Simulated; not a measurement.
System: SiF4 (I-43m, No. 217, 5 atoms in the cell). Method: PBEsol (PAW).

Numerical settings: plane-wave cutoff 520 eV, 10×10×10 k mesh, Fermi–Dirac smearing 0.01 eV, scalar-relativistic PAW data made under PBE.

Cell (measured lattice):

```yaml
crystal:
  lattice:
    - [-2.72929, 2.72929, 2.72929]
    - [2.72929, -2.72929, 2.72929]
    - [2.72929, 2.72929, -2.72929]
  atoms:
    - { symbol: Si, position: [0.00000, 0.00000, 0.00000] }
    - { symbol: F, position: [0.67000, 0.67000, 0.67000] }
    - { symbol: F, position: [0.00000, 0.00000, 0.33000] }
    - { symbol: F, position: [0.00000, 0.33000, 0.00000] }
    - { symbol: F, position: [0.33000, 0.00000, 0.00000] }
```

Task: Estimate the band gap and smallest direct gap on the k points sampled that the calculation returns.

Result: 
- band gap = 7.96 eV (indirect)
- smallest direct gap on the k points sampled = 8.50 eV

Note: cell and atoms aren't relaxed at this level (largest force component 0.22 eV/Å, pressure 2.0 GPa).

The result took around 16 core-seconds (rough).
